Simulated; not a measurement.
**How the bulk modulus of AlN (rocksalt structure, Fm-3m, No. 225, 6 atoms in the cell; the known high-pressure phase, reached by relaxing a model built on the HgO type) moves with the method**

No measured value is used here.

```csv
level (code),value (GPa),cell (Å³/atom)
LDA,277,8.07
PBEsol,___,8.27
r²SCAN,276,8.23
```

Problem. Complete the blanks.

Solution. 
- PBEsol, value (GPa): 263

LDA, PBEsol, r²SCAN: the bulk modulus is −V dP/dV from two relaxed cells at ±2 % in volume. Each level is taken at its own relaxed cell. Cutoffs differ between the levels. The program's density-functional and Hartree–Fock values are scalar-relativistic unless marked +SOC, with PAW data made under PBE.

The starting model was made by putting Al and N on the sites of the HgO type; at all three levels it relaxed to rocksalt.
